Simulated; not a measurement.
Start of a relaxation of a (5,0) gold nanotube:

```
CELL_PARAMETERS angstrom
     15.50000     0.00000     0.00000
      0.00000    15.50000     0.00000
      0.00000     0.00000     4.74582
ATOMIC_POSITIONS crystal
  Au 0.61381 0.58269 0.50000
  Au 0.64067 0.50000 0.00000
  Au 0.45653 0.63379 0.50000
  Au 0.54347 0.63379 0.00000
  Au 0.35933 0.50000 0.50000
  Au 0.38619 0.58269 0.00000
  Au 0.45653 0.36621 0.50000
  Au 0.38619 0.41731 0.00000
  Au 0.61381 0.41731 0.50000
  Au 0.54347 0.36621 0.00000
```

Computed with PBE (plane waves to 420 eV, PAW). Mesh 1×1×14. No spin polarisation. One-dimensional cell, images about 11 Å apart. A hypothetical model, rolled from the flat sheet. Values not marked SOC lack spin–orbit coupling. Fermi–Dirac width 0.05 eV. Atoms and the period are free.

What does it relax into, and how much energy is released?

The free energy falls by 1.980 eV a period.

```
CELL_PARAMETERS angstrom
     15.50000     0.00000     0.00000
      0.00000    15.50000     0.00000
      0.00000     0.00000     4.54728
ATOMIC_POSITIONS crystal
  Au 0.62785 0.59290 0.50000
  Au 0.65802 0.50000 0.00000
  Au 0.45116 0.65034 0.50000
  Au 0.54884 0.65034 0.00000
  Au 0.34198 0.50000 0.50000
  Au 0.37215 0.59290 0.00000
  Au 0.45116 0.34966 0.50000
  Au 0.37215 0.40710 0.00000
  Au 0.62785 0.40710 0.50000
  Au 0.54884 0.34966 0.00000
```
